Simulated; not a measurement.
The parent structure is SrTe in the rock salt structure (space group Fm-3m, No. 225; a = 6.607 Å). Axes: x, y, z lie along the cube axes.

The values are results of PBEsol, PAW, 420 eV (spin-orbit coupling left out), not measurements.

Strains are applied to the cell and any free atomic positions relax.

One change was made to it. Results:

```json
[
 {"quantity": "band gap", "base": "1.57 eV", "after": "1.56 eV"},
 {"quantity": "valence-band top at Γ (three highest levels, from the VBM)", "base": "0.00, 0.00, 0.00 eV", "after": "0.00, -0.01, -0.03 eV"}
]
```

**Question.** Which of these changes matches the shifts?
A. tensor shear ε_xy = +1.43 %
B. tensor shear ε_xy = +1.71 %
C. tensor shear ε_xy = +2.00 %
D. tensor shear ε_xy = +0.29 %

**Answer.** D, tensor shear ε_xy = +0.29 %. For comparison, the band gap in the other runs: tensor shear ε_xy = +2.00 % gives 1.46 eV; tensor shear ε_xy = +1.71 % gives 1.48 eV; tensor shear ε_xy = +1.43 % gives 1.49 eV.

Spin-orbit coupling, missing from the scalar runs, can matter with Te. Gaps are Kohn–Sham eigenvalue differences; semilocal functionals usually give less than the measured gap. No phonon test of stability was made.
